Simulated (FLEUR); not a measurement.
**Short convergence ladders for ZrO₂ (I4mm, 3 atoms in the cell)**

```
CELL_PARAMETERS angstrom
      0.00000     2.55773     2.55773
      2.55773     0.00000     2.55773
      2.55773     2.55773     0.00000
ATOMIC_POSITIONS crystal
  Zr 0.00977 0.00977 0.99023
  O  0.25000 0.25000 0.25000
  O  0.75000 0.75000 0.75000
```

Base method: PBE, all-electron FLAPW (FLEUR), scalar-relativistic valence in FLEUR.

Base settings: Kmax = 4.3 1/bohr; GmaxXC = 17.2 1/bohr; xcFunctional = pbe; jspins = 1; l_soc = F; mode = hist; fermiSmearingEnergy = 0.00036749 Htr; mesh (inpgen div1-3) = 4 4 4; inpgen gamma flag = true; Gmax = 17.2 1/bohr.

Core times come from one kind of shared machine, to one figure; runs under 30 s give none.

**Shifted k-point meshes**

In this ladder: kpt_gamma = false.

Shifted meshes do not hold Γ, so a gap read on them misses any band edge there.

Only quantities that move along the ladder and can be compared are tabulated.

```tsv
kpt_div	free energy less the last step's (meV/atom)	gap on the mesh (eV)	core time / last (rough)
4 4 4	0.61	3.952	0.10
6 6 6	-2.28	3.619	0.1
8 8 8	-0.49	3.495	0.3
12 12 12	0.00	3.403	1
```

Coarsest kpt_div that holds the free energy within 2 meV/atom of the last step, with all finer ones: 8 8 8, at about 0.3 of the last step's time; the step before is off by 2.3 meV/atom.

**The width of Fermi-Dirac smearing**

The mesh stays at the base's, so the ladder's end is converged at best in this setting alone.

Only quantities that move along the ladder and can be compared are tabulated.

```csv
fermiSmearingEnergy,free energy less the last step's (meV/atom),largest difference of a force vector from the last step's (eV/Å),gap on the mesh (eV)
0.0367493 Htr,-216.94,0.105,3.754
0.0183747 Htr,-9.52,0.008,3.364
0.00734986 Htr,0.00,0.000,3.322
0.00367493 Htr,0.00,0.000,3.322
0.00073499 Htr,0.00,0.000,3.322
```

Widest fermiSmearingEnergy that holds the forces within 0.02 eV/Å of the last step, with all finer ones: 0.0183747 Htr; the step before is off by 0.11 eV/Å.

Widest fermiSmearingEnergy that holds the free energy within 2 meV/atom of the last step, with all finer ones: 0.00734986 Htr; the step before is off by 9.5 meV/atom.

Widest fermiSmearingEnergy that holds the gap on the mesh within 0.01 eV of the last step, with all finer ones: 0.00734986 Htr; the step before is off by 0.042 eV.

On the base run: the starting cell has typed, rounded lattice constants, without a prior relaxation at this level. Its lattice was rescaled by up to half a per cent. One atom was moved a little off its site on purpose. Values depend on the basis (sphere radii, cutoffs, local orbitals), which need not be converged.

Left out of this page: 1 run of the series failed or unconverged.
